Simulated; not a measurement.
# How far PBE and PBEsol part for Gd, biaxial strain +3.98 %, plane normal [001], relaxed out of plane

Start from Gd in the hcp (Mg type) structure (space group P6_3/mmc, No. 194; a = 3.655 Å, c = 5.848 Å; ferromagnetic; relaxed with 0.1 eV smearing). Axes: x lies along a and z along c of the hexagonal cell.

(Cell as relaxed with PBE.)

Levels (PAW, earlier PAW set): PBE (420 eV, without spin-orbit coupling); PBEsol (420 eV, scalar-relativistic without spin-orbit coupling).

Each level relaxes its own structure.

```tsv
base	PBE	PBEsol
volume per atom	33.84 Å³	31.44 Å³
lattice parameter a	3.655 Å	3.569 Å
band gap	zero	zero
largest site moment	7.32 μB	7.28 μB
```

The change: biaxial strain +3.98 %, plane normal [001], relaxed out of plane (Cartesian); in-plane vectors clamped, the third vector and the atoms free.

| quantity | PBE | PBEsol |
|---|---|---|
| mean in-plane stress (compression positive) | -2.7 GPa | -2.8 GPa |
| out-of-plane strain | -1.50 % | -1.76 % |

PBE's in-plane stress lies 0.1 GPa above PBEsol's; PBE's out-of-plane strain lies 0.255 % above PBEsol's. Neither level is exact; PBEsol is the comparison here, not a measurement.

The magnetic state is the one reached from the starting moments; the real material's order can differ, and small cells can't hold many antiferromagnetic ones. The state of the 4f shell was not checked for lower solutions. Whether these cells are dynamically stable was not tested.
